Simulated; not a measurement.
## ZnS, element substitutions

Take ZnS in the wurtzite structure (space group P6_3mc, No. 186; a = 3.782 Å, c = 6.208 Å) as the base.

Each row replaces one element on all its sites; cell and atoms are relaxed.

All numbers come from PBEsol (plane waves to 420 eV, PAW, no spin-orbit coupling).

```
case     band gap  c/a ratio     density  shortest interatomic distance
-------  --------  ---------  ----------  -----------------------------
base      2.15 eV      1.641  4.21 g/cm³                        2.319 Å
Zn → Hg      zero      1.631  7.62 g/cm³                        2.542 Å
Zn → Cd   1.09 eV      1.627  4.86 g/cm³                        2.521 Å
Zn → Si      zero      1.176  2.31 g/cm³                        2.340 Å
S → P        zero      1.989  4.33 g/cm³                        2.283 Å
```

With Hg present, leaving out spin-orbit coupling can change the band edges. No phonon test of stability was made. As relaxed here, SiS is a hypothetical phase, not in the database extracts checked. For HgS and ZnP in this form, whether it has been made was not checked. The final runs are not spin-polarised. SiS and ZnP changed shape or symmetry markedly on relaxing and may have left the parent's structure type. This is not the structure that HgS has at room temperature and ambient pressure. The zero or small gap of HgS and SiS can change with the level of theory.

The program is an electronic-structure code.
